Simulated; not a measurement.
Starting structure for a constructed model of the (111)B surface of zinc-blende AlAs, As-terminated, 2x2 As adatom at H3 (bottom of the slab: 3 H on 4 bottom sites).

```xyz
36
Lattice="8.1015 0.0000 0.0000 -4.0507 7.0161 0.0000 0.0000 0.0000 29.5000" Properties=species:S:1:pos:R:3 pbc="T T T"
Al     2.0254     1.1693     9.7182
Al     6.0761     1.1693     9.7182
Al     0.0000     4.6774     9.7182
Al     4.0507     4.6774     9.7182
As     0.0000     2.3387    10.5451
As     4.0507     2.3387    10.5451
As    -2.0254     5.8467    10.5451
As     2.0254     5.8467    10.5451
Al     0.0000     2.3387    13.0257
Al     4.0507     2.3387    13.0257
Al    -2.0254     5.8467    13.0257
Al     2.0254     5.8467    13.0257
As     0.0000     0.0000    13.8525
As     4.0507     0.0000    13.8525
As    -2.0254     3.5080    13.8525
As     2.0254     3.5080    13.8525
Al     0.0000     0.0000    16.3331
Al     4.0507     0.0000    16.3331
Al    -2.0254     3.5080    16.3331
Al     2.0254     3.5080    16.3331
As     2.0254     1.1693    17.1599
As     6.0761     1.1693    17.1599
As     0.0000     4.6774    17.1599
As     4.0507     4.6774    17.1599
Al     2.0254     1.1693    19.6405
Al     6.0761     1.1693    19.6405
Al     0.0000     4.6774    19.6405
Al     4.0507     4.6774    19.6405
As     0.0000     2.3387    20.4673
As     4.0507     2.3387    20.4673
As    -2.0254     5.8467    20.4673
As     2.0254     5.8467    20.4673
H      2.0254     1.1693     8.1382
H      6.0761     1.1693     8.1382
H      0.0000     4.6774     8.1382
As    -2.0254     3.5080    21.3618
```

The numbers are results of PBE (plane waves to 420 eV, PAW), not measurements.

Slab: 36 atoms, 13.2 Å thick at the start with caps and adatoms (thin: gaps and levels are the slab's own); k 3x3x1, smearing 0.025 eV, dipole-corrected; 8 atoms held, the rest relaxed; start symmetry kept, larger cells not searched; no spin, no spin-orbit, no U. Held atoms (counted from 1): 9, 10, 11, 12, 13, 14, 15, 16.

Which atoms move most when this structure relaxes, how far, and what energy is gained?

the energy falls by 1.67 eV. In PBE it lies 0.08 eV a 1x1 cell over the lowest computed structure of the same composition (2x2 As adatom at T4). Moves over a fifth of the largest (Å, atoms counted from 1):

```tsv
atom	Δx	Δy	Δz
As36	0.00	0.00	0.60
Al25	0.00	0.00	0.59
Al4	0.01	-0.01	0.56
As21	0.00	0.00	0.31
As29	-0.22	0.13	-0.06
As30	0.22	0.13	-0.06
As31	0.00	-0.25	-0.06
Al26	0.00	-0.19	-0.15
Al27	0.16	0.09	-0.15
Al28	-0.16	0.09	-0.15
As32	0.00	0.00	0.21
Al1	-0.06	0.03	-0.10
```

Path of the relaxation:

```csv
step,E − E_final (eV)
1,1.670
2,1.063
4,0.683
5,0.504
7,0.067
8,0.011
10,0.000
11,0.000
```
